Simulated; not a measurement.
We consider spinel LiMn2O4, described by rVV10 (plane waves, PAW).

Numerical settings: plane-wave cutoff 520 eV, 12×12×12 k mesh, Fermi–Dirac smearing 0.05 eV, spin-polarised with parallel moments that settled in a low-spin state (10 μB per Li2Mn4O8 cell), scalar-relativistic PAW data made under PBE.

Computed at the level's own relaxed cell.

Question: Predict the equilibrium volume per atom, bulk modulus B0, equilibrium lattice constant a and pressure derivative B′ of the bulk modulus.

Answer: 
- equilibrium volume per atom = 9.70 Å³/atom
- bulk modulus B0 = 145 GPa
- equilibrium lattice constant a = 8.159 Å
- pressure derivative B′ of the bulk modulus = 4.2

Note: the values belong to the low-spin state, whereas Mn3+ in the real spinel is high-spin; the magnetic order was assumed, not searched for or taken from measurement; the formula asks for a mixed valence, which symmetry can spread over equal sites; charge order can open a gap; the relaxation could not lower the start's symmetry, so the cell can be a saddle point above a distorted one; functionals without U or exact exchange can leave correlated insulators metallic, so the missing gap need not be real.

Computed values are for the static lattice.

The program is a code for electronic structure.
